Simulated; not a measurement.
GaP (F-43m) under biaxial stress in (001) (compression positive): hole conductivity mass by PBE with spin-orbit coupling, rigid bands (plane waves, PAW). The unloaded cell, whose axes the loads refer to:

```xyz
2
Lattice="0.0000 2.7192 2.7192 2.7192 0.0000 2.7192 2.7192 2.7192 0.0000" Properties=species:S:1:pos:R:3 pbc="T T T"
Ga     0.0000     0.0000     0.0000
P      1.3596     1.3596     1.3596
```

| biaxial stress in (001) (compression positive) (GPa) | volume per atom (Å³) | hole conductivity mass (mₑ) |
|---|---|---|
| -5.6 | 21.07 | 0.261 |
| -4.2 | 20.82 | 0.291 |
| -2.8 | 20.57 | 0.338 |
| -1.4 | 20.33 | 0.418 |
| 0 | 20.11 | ? |

### Question
Fit a straight line to ln(hole conductivity mass) against the load over the rows given, and predict the row at 0 GPa.

### Answer
The means are x̄ = -3.500 GPa and ȳ = -1.1337; Σ(x − x̄)(y − ȳ) = 1.094 and Σ(x − x̄)² = 9.800, so the slope is 11.2 % per GPa, and the rows given lie within 2.9 % of the line. At 0 GPa the line gives 0.476 mₑ; the calculation gives 0.490 mₑ, 2.9 % from it.

Masses are for dilute carriers at 300 K, harmonic means over directions unless an axis is named. Stresses and pressures are the targets of the relaxation. The structure type is held at every load. Geometry: cell and atoms relaxed with PBEsol.
